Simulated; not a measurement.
**SiO2 (I-42d): band-edge transport data**

Consider the following.

```yaml
crystal:
  lattice:
    - [-2.49140, 2.49140, 3.66812]
    - [2.49140, -2.49140, 3.66812]
    - [2.49140, 2.49140, -3.66812]
  atoms:
    - { symbol: Si, position: [0.00000, 0.00000, 0.00000] }
    - { symbol: Si, position: [0.75000, 0.25000, 0.50000] }
    - { symbol: O, position: [0.37500, 0.22127, 0.34627] }
    - { symbol: O, position: [0.77873, 0.12500, 0.15373] }
    - { symbol: O, position: [0.87500, 0.02873, 0.65373] }
    - { symbol: O, position: [0.97127, 0.62500, 0.84627] }
```

Method: PBEsol with spin-orbit coupling, rigid bands (plane waves, PAW). Geometry: cell and atoms relaxed with PBEsol.

| Quantity | Result |
|---|---|
| band gap | 5.81 eV |
| electron conductivity mass (300 K, dilute) | 0.56 mₑ |
| hole conductivity mass (300 K, dilute) | 5.0 (x), 5.0 (y), 3.6 (z) mₑ |
| effective density of states N_c (300 K) | 1.0e19 cm⁻³ |
| effective density of states N_v (300 K) | 3.7e20 cm⁻³ |
| density-of-states mass, electrons | 0.55 mₑ |
| density-of-states mass, holes | 6.0 mₑ |
| Seebeck coefficient, n-type 1e19 cm⁻³, 300 K | -225 μV/K |
| best n-type power factor at 300 K for τ = 10 fs (best axis; densities from 1e16 to 1e21 cm⁻³ tried, whether or not they can be reached) | 3.1 μW/(cm·K²) at 3e19 cm⁻³ |
| Seebeck coefficient, p-type 1e19 cm⁻³, 300 K | 539 μV/K |

Rigid bands; masses and Seebeck coefficients take one relaxation time τ for all states and one kind of carrier; polarons and phonon drag are left out.

SiO2 (I-42d) is not the form stable at room temperature and pressure; it is a metastable, high-pressure, high- or low-temperature or hypothetical form.
